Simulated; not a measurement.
## LiOsO3, response to strain and stress

Start from LiOsO$_{3}$ (space group R3c, No. 161).

```
LiOsO3
1.0
    2.51482     1.45193     4.40634
   -2.51482     1.45193     4.40634
    0.00000    -2.90386     4.40634
Li Os O
2 2 6
Direct
  0.71501   0.71501   0.71501
  0.21501   0.21501   0.21501
  0.50002   0.50002   0.50002
  0.00002   0.00002   0.00002
  0.38073   0.12075   0.75566
  0.75566   0.38073   0.12075
  0.12075   0.75566   0.38073
  0.25566   0.62075   0.88073
  0.88073   0.25566   0.62075
  0.62075   0.88073   0.25566
```

Cartesian axes are those of the cell as printed.

Atoms relax in every strained cell; under biaxial strain the out-of-plane vector relaxes, under stress the whole cell.

The values are results of PBEsol, scalar-relativistic without spin-orbit coupling, not measurements.

Notes on the quantities. energy relative to the base: free energy F.

| change | volume per atom | energy relative to the base | largest internal atomic displacement |
|---|---|---|---|
| base | 9.65 Å³ | 0 meV/atom | – |
| isotropic strain −1.41 % | 9.25 Å³ | +9.6 meV/atom | 0.046 Å |
| isotropic strain −1.29 % | 9.28 Å³ | +8.0 meV/atom | 0.043 Å |
| uniaxial strain ε_xx = +3.35 % | 9.98 Å³ | +9.5 meV/atom | 0.069 Å |
| tensor shear ε_yz = −2.39 % | 9.65 Å³ | +8.6 meV/atom | 0.062 Å |

Without a gap, the k-mesh and 0.05 eV smearing of these runs leave anisotropic stresses uncertain by several tenths of a GPa, and small strain energies with them. Each relaxation kept the symmetry of its starting cell; stability was not tested. The seeded moments were lost for the base. No Hubbard U is applied, and the spin state is the run's own (LiOsO3 without spin polarisation); the real material is a polar metal too, with no magnetic order known.
